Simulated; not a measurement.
Start of a relaxation of HfS2 on HfS2 (HfS2 octahedral (1T); facing atoms over hollows or bridges):

```yaml
crystal:
  lattice:
    - [3.61773, 0.00000, 0.00000]
    - [-1.80887, 3.13305, 0.00000]
    - [0.00000, 0.00000, 26.90000]
  atoms:
    - { symbol: S, position: [0.66667, 0.33333, 0.33457] }
    - { symbol: Hf, position: [0.00000, 0.00000, 0.38848] }
    - { symbol: S, position: [0.33333, 0.66667, 0.44238] }
    - { symbol: S, position: [0.66667, 0.33333, 0.55762] }
    - { symbol: Hf, position: [0.00000, 0.00000, 0.61152] }
    - { symbol: S, position: [0.33333, 0.66667, 0.66543] }
```

Level of theory: PBE+D3(BJ) (plane waves to 420 eV, PAW). Spin–orbit coupling is left out. Its k-point mesh 9×9×1, Fermi–Dirac width 0.01 eV. A dipole correction is on.

Held fixed: the whole cell; free forces relaxed under 0.012 eV/Å.

What does it relax into, and how much energy is released?

The energy falls by 0.010 eV, and the end has space group P-3m1, which the start had and the run cannot lower; the largest move of an atom within the cell is 0.113 Å (S3).

```yaml
crystal:
  lattice:
    - [3.61773, 0.00000, 0.00000]
    - [-1.80887, 3.13305, 0.00000]
    - [0.00000, 0.00000, 26.90000]
  atoms:
    - { symbol: S, position: [0.66667, 0.33333, 0.33850] }
    - { symbol: Hf, position: [0.00000, 0.00000, 0.39259] }
    - { symbol: S, position: [0.33333, 0.66667, 0.44657] }
    - { symbol: S, position: [0.66667, 0.33333, 0.55343] }
    - { symbol: Hf, position: [0.00000, 0.00000, 0.60741] }
    - { symbol: S, position: [0.33333, 0.66667, 0.66150] }
```
